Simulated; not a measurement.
**How far PBE and r2SCAN part for BaTiO3, uniaxial strain ε_xx = +0.86 %**

Take BaTiO₃ (space group P4mm, No. 99; a = 3.9855 Å, c = 4.2013 Å) as the base. Axes: x, y, z lie along a, b, c of the conventional cell.

(Cell as relaxed with PBE.)

Levels (PAW): PBE (420 eV, no spin-orbit coupling); r2SCAN (500 eV, scalar-relativistic without spin-orbit coupling).

Each level relaxes its own structure.

```tsv
base	PBE	r2SCAN
volume per atom	13.35 Å³	12.98 Å³
lattice parameter a	3.985 Å	3.972 Å
band gap	1.84 eV	2.23 eV
```

The change: the cell is stretched by 0.86 % along x with no lateral relaxation; the atoms relax in the strained cell within its symmetry (Pmm2), so the polar shifts stay along z and none along x or y was tried. The tetragonal phase is not BaTiO₃'s low-temperature ground state, which is rhombohedral.

| quantity | PBE | r2SCAN |
|---|---|---|
| shortest interatomic distance | 1.809 Å | 1.819 Å |
| band gap | 1.83 eV | 2.21 eV |
| pressure (mean of the normal stresses, compression positive) | -1.22 GPa | -1.38 GPa |
| shift of the gap caused by the change | -0.01 eV | -0.02 eV |
| smallest direct gap | 2.37 eV | 2.68 eV |

PBE's shortest interatomic distance lies 0.0092 Å below r2SCAN's (0.5 %); PBE's band gap lies 0.38 eV below r2SCAN's; PBE's pressure lies 0.16 GPa above r2SCAN's; PBE's smallest direct gap lies 0.31 eV below r2SCAN's. Neither level is exact; r2SCAN is the comparison here, not a measurement.

No phonon test of stability was made. The final runs are not spin-polarised.
